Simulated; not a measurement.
Results of PBEsol (PAW) for AlP (model structure, started from the beta GaS type, P6₃/mmc, No. 194, 8 atoms in the cell).

Run with plane-wave cutoff 500 eV, 12×12×4 k mesh (along the axes of the cell as run), Fermi–Dirac smearing 0.05 eV, scalar-relativistic PAW data made under PBE.

Cell (relaxed at this level):

AlP is taken in the hexagonal space group P6₃/mmc (No. 194), Pearson symbol hP8. Conventional cell: a = b = 3.903 Å, c = 14.140 Å, α = β = 90.00°, γ = 120.00°. Al on 4f has 3 P at 2.353 Å and 1 P at 2.524 Å (tetrahedral). P on 4f is coordinated by 3 Al at 2.353 Å and 1 Al at 2.524 Å. (Neighbours: up to the widest gap in distance over summed covalent radii, below 1.35, at either atom; cation-cation and far metal-metal contacts left out.)

**Question.** Predict the band gap.

**Answer.** 
band gap: 1.04 eV (on the SCF k mesh)

Note: the relaxation could raise the start's symmetry but not lower it, so the cell can be a saddle point; the cell has widely spaced layers and the level no dispersion term, so their spacing and the moduli can rest on weak binding.

The computed numbers hold no vibrational or temperature effects.

A model structure was made by putting elements into a prototype or built by hand; it is no filed structure, need not be a known phase, and can be a saddle point held by its symmetry.
